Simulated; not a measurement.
Consider this model of amorphous Hf18O37K2.

```xyz
57
Lattice="8.9985 0.0269 0.0386 0.0269 9.1918 0.3155 0.0386 0.3155 9.2507" Properties=species:S:1:pos:R:3 pbc="T T T"
Hf     6.8861     5.4630     1.5156
Hf     4.0022     8.7722     4.9070
Hf     7.2504     9.3331     5.6532
Hf     6.9718     6.2032     5.2337
Hf     6.1157     0.0755     1.5410
Hf     1.3839     1.5002     7.1884
Hf     5.9857     2.7566     3.5048
Hf     1.3510     5.2523     0.8760
Hf     4.4557     2.0146     6.6082
Hf     4.1650     2.9993     0.3160
Hf     3.7421     6.2911     3.1161
Hf     7.4268     3.9646     8.2444
Hf     8.7797     3.6084     5.0769
Hf     2.6779     0.0659     1.4811
Hf     0.0574     1.6660     1.3268
Hf     0.6578     7.2271     3.4793
Hf     2.4997     2.8200     3.4465
Hf     8.2335     8.0108     8.5797
O      8.9984     3.6634     0.5082
O      5.6122     2.9686     7.8997
O      2.9110     0.5150     6.1820
O      2.3096     4.8351     2.9058
O      0.0469     5.6549     4.8756
O      5.4101     9.4079     6.5398
O      4.9923     6.7461     4.8457
O      1.4659     0.6730     9.0165
O      4.3471     3.0089     2.3782
O      6.8578     4.6120     3.5908
O      8.7990     6.0727     2.1219
O      2.1952     2.1706     1.3880
O      4.3653     8.2147     2.6549
O      0.7180     9.1307     2.6690
O      3.0219     2.6534     7.8473
O      7.7579     0.5079     0.1112
O      4.9741     5.7841     1.7561
O      8.8471     9.4001     6.9993
O      7.8116     7.9407     4.2427
O      4.5175     0.8102     0.5332
O      7.1708     1.7275     2.1968
O      0.9025     6.9048     8.6884
O      5.7126     0.5162     3.7293
O      2.2319     7.1221     1.8307
O      2.4325     7.3741     4.5599
O      7.4490     5.9311     8.7719
O      4.3985     2.9786     4.9005
O      7.0854     4.6115     6.3448
O      0.3847     2.7902     3.2013
O      3.1110     4.9927     9.2416
O      1.6912     2.9540     5.3716
O      7.1457     7.5253     6.8180
O      8.9609     3.0441     7.1925
O      2.9050     0.8131     3.4485
O      6.7540     7.5357     0.9642
O      6.1796     3.7021     0.7457
O      7.2977     2.1686     5.0926
K      2.1904     5.4141     6.6607
K      4.5679     7.3329     8.5561
```

Method: PBE, scalar-relativistic without spin-orbit coupling (plane waves to 420 eV, PAW).

Preparation: random packing, a CHGNet melt and quench, and a DFT relaxation. O atoms were pushed apart under 1.9 Å during the dynamics, to hinder bonds among them. The hot cell started wider than the set density and was brought back towards it in steps. It is the lowest in DFT energy of 2 quenches. It is a model cell: composition and starting density were chosen by hand, and all elements were melted together. No dispersion term was used. Its density started from a set value of 8.44 and ended at 8.44 g/cm³. The simulated quench (nominally 300 K/ps over its main leg) is rapid and tends to freeze in more defects than a deposited or slowly cooled glass has. A cell of this size samples the disorder only roughly. The volume was held where the preparation left it and the shape relaxed, at a PBE pressure of 0.8 GPa. Stress components on the final sampling reach 0.8 GPa.

Bonds are counted up to Hf-Hf 3.34 Å, Hf-O 2.70 Å, Hf-K 3.91 Å, O-O 1.58 Å, O-K 3.23 Å, K-K 4.47 Å. Two cations that share two anions don't count as bonded, nor two that share one unless they lie closer than Hf-Hf 3.25 Å, Hf-K 3.80 Å, K-K 4.34 Å.

Problem. Give the coordination numbers, mean bond lengths and angles.

Solution. 
```
Item                                                                                                           Result
---------------------------------  ----------------------------------------------------------------------------------
Mean coordination of Hf by anions  6.28 (1 with 5, 11 with 6, 6 with 7); 2 close contacts or bonds to cations besides
Mean coordination of O                                                                    3.38 (23 with 3, 14 with 4)
Mean coordination of K by anions                        6.00 (2 with 6); 4 close contacts or bonds to cations besides
Mean Hf-O bond                                                                  2.139 Å (spread 0.112 Å, 113 counted)
Mean O-K bond                                                                    2.917 Å (spread 0.148 Å, 12 counted)
Mean Hf-K close contact                                                           3.790 Å (spread 0.025 Å, 2 counted)
Mean K-K close contact                                                            3.595 Å (spread 0.000 Å, 1 counted)
Bond angle at Hf                                                                            mean 102.2°, spread 29.4°
Bond angle at O                                                                             mean 112.0°, spread 18.0°
Bond angle at K                                                                              mean 96.7°, spread 33.7°
```

Problem. List the pairs of like atoms that count as bonded by the rules above.

Solution. K56-K57 (3.60 Å).
